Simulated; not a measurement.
**TiB2, response to strain**

Start from TiB₂ (space group P6/mmm, No. 191; a = 2.994 Å, c = 3.160 Å). Axes: x lies along a and z along c of the hexagonal cell.

Strains are applied to the cell and any free atomic positions relax.

The values are results of an electronic-structure code, LDA, PAW, cutoff 420 eV, spin-orbit coupling left out, not measurements.

Candidates:
(a) uniaxial strain ε_xx = +0.50 %
(b) uniaxial strain ε_xx = −2.00 %
(c) uniaxial strain ε_xx = −3.00 %
(d) uniaxial strain ε_xx = −1.00 %

Notes on the quantities. energy relative to the base: free energy F.

Q: Order them by energy relative to the base, highest first.

A: (c) uniaxial strain ε_xx = −3.00 % (+17 meV/atom), (b) uniaxial strain ε_xx = −2.00 % (+7.5 meV/atom), (d) uniaxial strain ε_xx = −1.00 % (+1.8 meV/atom), (a) uniaxial strain ε_xx = +0.50 % (+0.4 meV/atom)

A case with no gap was solved on a k-mesh chosen for an insulator, which is coarse for it. Without a gap, meshes like the base's 13×13×10 leave anisotropic stresses uncertain by several tenths of a GPa, and small strain energies with them. Stability against distortions was not tested. The final runs are not spin-polarised.
